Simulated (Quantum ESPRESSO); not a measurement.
**Quantum ESPRESSO run on Sn₂Ru (I4/mcm, 6 atoms in the cell): self-consistent single point**

Computed with LDA (PZ), GBRV 1.5 ultrasoft (LDA) pseudopotentials (plane waves; Quantum ESPRESSO).

The input file:

```fortran
&control
 calculation = 'scf'
 prefix = 'run'
 outdir = './out'
 pseudo_dir = './'
 verbosity = 'high'
 tprnfor = .true.
 tstress = .true.
/
&system
 ibrav = 7
 celldm(1) = 12.0704177512
 celldm(3) = 0.904004609081
 nat = 6
 ntyp = 2
 ecutwfc = 40
 ecutrho = 320
 occupations = 'smearing'
 smearing = 'methfessel-paxton'
 degauss = 0.0073499
/
&electrons
 conv_thr = 1e-10
/
ATOMIC_SPECIES
Sn   118.7100  sn_lda_v1.4.uspp.F.UPF
Ru   101.0700  ru_lda_v1.2.uspp.F.UPF
ATOMIC_POSITIONS crystal
Sn   -0.8254200000    0.1627100000    0.6627100000
Sn   -0.1745800000    0.8372900000    0.3372900000
Sn   -0.5000000000    0.3372900000    0.1627100000
Sn   -0.5000000000    0.6627100000    0.8372900000
Ru    0.0000000000    0.2500000000    0.2500000000
Ru    0.0000000000    0.7500000000    0.7500000000
K_POINTS automatic
5 5 5  0 0 0
```

The program printed (abridged):

```
     G-vector sticks info
     --------------------
     sticks:   dense  smooth     PW     G-vecs:    dense   smooth      PW
     Sum        2497    1253    373                76851    27177    4343

     bravais-lattice index     =            7
     lattice parameter (alat)  =      12.0704  a.u.
     unit-cell volume          =     794.8909 (a.u.)^3
     number of atoms/cell      =            6
     number of atomic types    =            2
     number of electrons       =        88.00
     number of Kohn-Sham states=           53
     kinetic-energy cutoff     =      40.0000  Ry
     charge density cutoff     =     320.0000  Ry
     scf convergence threshold =      1.0E-10
     mixing beta               =       0.7000
     number of iterations used =            8  plain     mixing
     Exchange-correlation= SLA  PZ   NOGX NOGC
                           (   1   1   0   0   0   0   0)

     crystal axes: (cart. coord. in units of alat)
               a(1) = (   0.500000  -0.500000   0.452002 )
               a(2) = (   0.500000   0.500000   0.452002 )
               a(3) = (  -0.500000  -0.500000   0.452002 )

     reciprocal axes: (cart. coord. in units 2 pi/alat)
               b(1) = (  1.000000 -1.000000  0.000000 )
               b(2) = (  0.000000  1.000000  1.106189 )
               b(3) = ( -1.000000  0.000000  1.106189 )

     ./sn_lda_v1.4.uspp.F.UPF
     Pseudo is Ultrasoft + core correction, Zval = 14.0
     Using radial grid of  891 points,  6 beta functions with:
     Q(r) pseudized with  8 coefficients,  rinner =    1.350   1.350   1.350
                                                       1.350   1.350

     ./ru_lda_v1.2.uspp.F.UPF
     Pseudo is Ultrasoft + core correction, Zval = 16.0
     Using radial grid of  967 points,  6 beta functions with:
     Q(r) pseudized with  8 coefficients,  rinner =    1.300   1.300   1.300
   [... lines left out ...]

   Crystallographic axes

     site n.     atom                  positions (cryst. coord.)
         1        Sn     tau(   1) = ( -0.8254200  0.1627100  0.6627100  )
         2        Sn     tau(   2) = ( -0.1745800  0.8372900  0.3372900  )
         3        Sn     tau(   3) = ( -0.5000000  0.3372900  0.1627100  )
         4        Sn     tau(   4) = ( -0.5000000  0.6627100  0.8372900  )
         5        Ru     tau(   5) = (  0.0000000  0.2500000  0.2500000  )
         6        Ru     tau(   6) = (  0.0000000  0.7500000  0.7500000  )

     number of k points=    18  Methfessel-Paxton smearing, width (Ry)=  0.0073
                       cart. coord. in units 2pi/alat
        k(    1) = (   0.0000000   0.0000000   0.0000000), wk =   0.0160000
        k(    2) = (  -0.2000000   0.0000000   0.2212378), wk =   0.1280000
        k(    3) = (  -0.4000000   0.0000000   0.4424756), wk =   0.1280000
   [... 15 lines left out ...]

     Dense  grid:    76851 G-vectors     FFT dimensions: (  60,  60,  60)

     Smooth grid:    27177 G-vectors     FFT dimensions: (  45,  48,  48)

     Initial potential from superposition of free atoms

     starting charge      81.9998, renormalised to      88.0000

     negative rho (up, down):  1.394E-01 0.000E+00
     Self-consistent Calculation

     iteration #  1     ecut=    40.00 Ry     beta= 0.70
     Davidson diagonalization with overlap

---- Real-time Memory Report at c_bands before calling an iterative solver
           291 MiB given to the printing process from OS
           105 MiB allocation reported by mallinfo(arena+hblkhd)
------------------
     ethr =  1.00E-02,  avg # of iterations =  3.2

     negative rho (up, down):  1.404E-01 0.000E+00

     total energy              =   -1020.72852645 Ry
     estimated scf accuracy    <       8.34178561 Ry

     iteration #  2     ecut=    40.00 Ry     beta= 0.70
     Davidson diagonalization with overlap

---- Real-time Memory Report at c_bands before calling an iterative solver
           354 MiB given to the printing process from OS
           126 MiB allocation reported by mallinfo(arena+hblkhd)
------------------
     ethr =  9.48E-03,  avg # of iterations =  3.0

     negative rho (up, down):  1.335E-01 0.000E+00

     total energy              =   -1020.85246640 Ry
   [... lines left out ...]
     estimated scf accuracy    <       1.64132595 Ry

   [... 8 blocks of this kind left out ...]

     iteration # 12     ecut=    40.00 Ry     beta= 0.70
     Davidson diagonalization with overlap

---- Real-time Memory Report at c_bands before calling an iterative solver
           368 MiB given to the printing process from OS
           138 MiB allocation reported by mallinfo(arena+hblkhd)
------------------
     ethr =  1.07E-11,  avg # of iterations =  1.9

     negative rho (up, down):  1.327E-01 0.000E+00

     total energy              =   -1024.51945847 Ry
     estimated scf accuracy    <          4.6E-10 Ry

     iteration # 13     ecut=    40.00 Ry     beta= 0.70
     Davidson diagonalization with overlap

---- Real-time Memory Report at c_bands before calling an iterative solver
           368 MiB given to the printing process from OS
           138 MiB allocation reported by mallinfo(arena+hblkhd)
------------------
     ethr =  5.23E-13,  avg # of iterations =  3.9

     negative rho (up, down):  1.327E-01 0.000E+00
     End of self-consistent calculation

          k = 0.0000 0.0000 0.0000 (  3371 PWs)   bands (ev):

   -56.5476 -56.5230 -26.8472 -26.6278 -26.6278 -26.5981 -26.5981 -26.5613
    -5.9399  -5.9082  -5.8715  -5.8615  -5.8568  -5.8568  -5.8200  -5.8025
    -5.8025  -5.7667  -5.7653  -5.7514  -5.7514  -5.7448  -5.7338  -5.6919
    -5.6919  -5.6772  -5.6772  -5.6562   3.8417   8.7288   9.1732   9.1732
    11.7355  11.8486  12.3413  12.3413  12.3747  12.9622  13.4477  13.4477
    13.7276  14.2425  14.3814  14.7294  15.0855  15.0855  16.7201  16.7201
    17.0358  17.2787  19.9358  20.9249  21.4698

     occupation numbers
     1.0000   1.0000   1.0000   1.0000   1.0000   1.0000   1.0000   1.0000
     1.0000   1.0000   1.0000   1.0000   1.0000   1.0000   1.0000   1.0000
     1.0000   1.0000   1.0000   1.0000   1.0000   1.0000   1.0000   1.0000
     1.0000   1.0000   1.0000   1.0000   1.0000   1.0000   1.0000   1.0000
     1.0000   1.0000   1.0000   1.0000   1.0000   1.0000   1.0000   1.0000
     1.0000   1.0000   1.0000   1.0000   1.0009   1.0009  -0.0000  -0.0000
    -0.0000  -0.0000  -0.0000  -0.0000  -0.0000

          k =-0.2000 0.0000 0.2212 (  3382 PWs)   bands (ev):

   -56.5453 -56.5254 -26.8205 -26.6251 -26.6251 -26.6011 -26.6011 -26.5892
    -5.9467  -5.9283  -5.8939  -5.8587  -5.8453  -5.8387  -5.8186  -5.7963
    -5.7956  -5.7773  -5.7593  -5.7592  -5.7448  -5.7396  -5.7290  -5.6954
    -5.6873  -5.6837  -5.6725  -5.6491   4.1963   8.3413   8.8252   9.0163
    11.1595  11.3036  12.3757  12.4352  12.5501  13.1322  13.2518  13.4239
    13.7362  14.5118  14.6537  15.0557  15.1121  15.6065  17.0252  17.2971
    17.5590  17.9972  19.6968  20.1862  20.8876

     occupation numbers
     1.0000   1.0000   1.0000   1.0000   1.0000   1.0000   1.0000   1.0000
     1.0000   1.0000   1.0000   1.0000   1.0000   1.0000   1.0000   1.0000
     1.0000   1.0000   1.0000   1.0000   1.0000   1.0000   1.0000   1.0000
     1.0000   1.0000   1.0000   1.0000   1.0000   1.0000   1.0000   1.0000
     1.0000   1.0000   1.0000   1.0000   1.0000   1.0000   1.0000   1.0000
   [... lines left out ...]
     the Fermi energy is    15.3421 ev
!    total energy              =   -1024.51945847 Ry
   [... lines left out ...]
     internal energy E=F+TS    =   -1024.51937567 Ry

     The total energy is F=E-TS. E is the sum of the following terms:
     one-electron contribution =    -299.26767460 Ry
     hartree contribution      =     215.32592119 Ry
     xc contribution           =    -221.67044602 Ry
     ewald contribution        =    -718.90717623 Ry

     convergence has been achieved in  13 iterations

     negative rho (up, down):  1.327E-01 0.000E+00

     Forces acting on atoms (cartesian axes, Ry/au):

     atom    1 type  1   force =    -0.00157660    0.00157660   -0.00000000
     atom    2 type  1   force =     0.00157660   -0.00157660   -0.00000000
     atom    3 type  1   force =    -0.00157660   -0.00157660    0.00000000
     atom    4 type  1   force =     0.00157660    0.00157660   -0.00000000
     atom    5 type  2   force =     0.00000000    0.00000000    0.00000000
     atom    6 type  2   force =     0.00000000    0.00000000   -0.00000000

     Total force =     0.004459     Total SCF correction =     0.000014

     negative rho (up, down):  1.327E-01 0.000E+00
          total   stress  (Ry/bohr**3)                   (kbar)     P=      -58.97
  -0.00038745  -0.00000000  -0.00000000          -57.00       -0.00       -0.00
  -0.00000000  -0.00038745   0.00000000           -0.00      -57.00        0.00
  -0.00000000   0.00000000  -0.00042774           -0.00        0.00      -62.92

   JOB DONE.
```

The run converged in 13 iterations.

The starting cell comes from a database of computed structures (which also holds hypothetical and non-ambient phases and stackings), without a prior relaxation at this level. Spin polarisation is off. With a pressure of about -6 GPa the cell is away from its equilibrium volume at this level.

Cost on one core of a shared machine: roughly 2 min.
